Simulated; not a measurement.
A periodic model of amorphous B$_{32}$N$_{32}$C$_{4}$:

```xyz
68
Lattice="8.8596 0.0000 0.0000 0.0000 8.8596 0.0000 0.0000 0.0000 8.8596" Properties=species:S:1:pos:R:3 pbc="T T T"
B      3.8264     8.8062     3.2673
B      0.6501     6.7684     5.8633
B      0.9980     7.2120     1.5280
B      6.1507     3.2635     6.0901
B      7.3674     0.0441     8.1483
B      8.7346     8.7043     4.1319
B      0.8774     8.6041     8.5262
B      3.3680     1.9022     2.3779
B      1.6278     5.1433     1.6327
B      1.7713     1.1579     4.0915
B      3.3372     6.3567     6.4235
B      6.3053     4.7048     0.6527
B      4.6977     8.6116     8.0102
B      5.2643     7.3265     4.6357
B      3.2344     8.3728     0.9374
B      7.6010     7.2956     4.2442
B      8.2934     2.1298     5.0738
B      7.1472     1.9855     0.8852
B      8.7316     5.3990     0.7573
B      6.3420     0.1264     2.8659
B      1.3708     3.7963     8.1742
B      2.5792     1.6584     7.8154
B      2.0055     3.6781     3.4430
B      0.0478     1.9625     7.9029
B      3.9635     4.2718     1.7182
B      3.7864     3.9108     7.3328
B      2.8114     7.7720     5.1662
B      7.0506     5.7929     5.9420
B      4.2629     6.0793     8.7069
B      8.0258     6.4862     7.9545
B      8.3799     4.2725     6.4788
B      5.6707     2.5319     1.8097
N      2.6545     3.1454     7.8591
N      4.1458     7.5904     0.0619
N      6.8628     4.4655     6.2400
N      6.5261     6.6915     4.9364
N      4.7721     3.0938     6.6356
N      0.1615     3.3511     7.5611
N      7.4269     5.6000     0.1561
N      0.3898     1.1242     4.5165
N      1.2542     1.0492     7.9748
N      5.1597     8.3470     3.5492
N      6.0544     8.7540     7.4216
N      2.0201     7.0271     6.1838
N      2.4037     2.2745     3.3838
N      0.4541     6.0883     2.0283
N      3.5409     0.5173     1.9308
N      4.8574     5.1226     0.8663
N      1.1389     4.8122     0.3206
N      4.3273     2.8996     1.9599
N      6.3816     1.2769     1.9616
N      8.4177     7.9181     8.2533
N      4.0561     7.0300     5.3465
N      8.5032     5.9283     6.6348
N      3.8821     0.9648     7.6003
N      1.7247     8.0537     0.7541
N      2.6831     8.8266     4.2101
N      0.1045     7.3984     4.7137
N      1.0480     4.1471     4.3930
N      6.6641     3.3776     1.1442
N      7.7462     1.3935     8.6006
N      7.5804     8.3733     3.2814
N      3.8180     5.4400     7.4780
N      2.6796     4.6168     2.3943
C      5.9867     1.0726     6.5587
C      6.9202     1.9354     5.8222
C      0.1018     3.6191     5.1246
C      4.7977     1.7182     6.8766
```

These are PBE, scalar-relativistic without spin-orbit coupling (plane waves to 420 eV, PAW) values and carry that method's errors.

Preparation: random packing, a CHGNet melt and quench, and a DFT relaxation. N atoms were pushed apart under 1.9 Å during the dynamics, to hinder bonds among them. The hot cell started wider than the set density and was brought back towards it in steps. It is the lowest in DFT energy of 2 quenches. It is a model cell: composition and starting density were chosen by hand, and all elements were melted together. No dispersion term was used. Its density started from a set value of 2.01 and ended at 2.01 g/cm³. Cooling (nominally 580 K/ps over its main leg) ran many orders faster than in experiment, which tends to leave more defects and strain. Values belong to this one cell and scatter from quench to quench. The volume was held where the preparation left it, at a PBE pressure of -2.3 GPa (tension). Stress components on the final sampling reach 2.8 GPa. On a 2×2×2 Γ-centred mesh force components of up to 0.19 eV/Å stay, since the relaxation ran on the zone centre alone.

Neighbours within B-B 1.97 Å, B-N 1.80 Å, B-C 1.87 Å, N-N 1.70 Å, N-C 1.76 Å, C-C 1.78 Å count as bonded. Two cations that share two anions don't count as bonded, nor two that share one unless they lie closer than B-B 1.80 Å, B-C 1.71 Å, C-C 1.63 Å.

Question: Give the coordination numbers, mean bond lengths and angles.

Answer: 
```yaml
Mean coordination of B: 3.00 (1 with 2, 30 with 3, 1 with 4)
Mean coordination of N: 3.00 (1 with 2, 30 with 3, 1 with 4)
Mean coordination of C: 3.00 (4 with 3)
Mean B-N bond: 1.474 Å (spread 0.050 Å, 92 counted)
Mean B-C bond: 1.595 Å (spread 0.029 Å, 4 counted)
Mean N-C bond: 1.389 Å (spread 0.055 Å, 4 counted)
Mean C-C bond: 1.429 Å (spread 0.040 Å, 2 counted)
Bond angle at B: mean 119.5°, spread 11.0°
Bond angle at N: mean 117.1°, spread 17.7°
Bond angle at C: mean 119.5°, spread 14.5°
```

Question: Which atoms depart from the most common coordination of their element?

Answer: B3 has 2 (N46 1.34 Å, N56 1.35 Å); B31 has 4 (N35 1.55 Å, N38 1.56 Å, C67 1.61 Å, N54 1.67 Å); N54 has 4 (B30 1.51 Å, B2 1.52 Å, B28 1.62 Å, B31 1.67 Å); N59 has 2 (C67 1.31 Å, B23 1.43 Å).
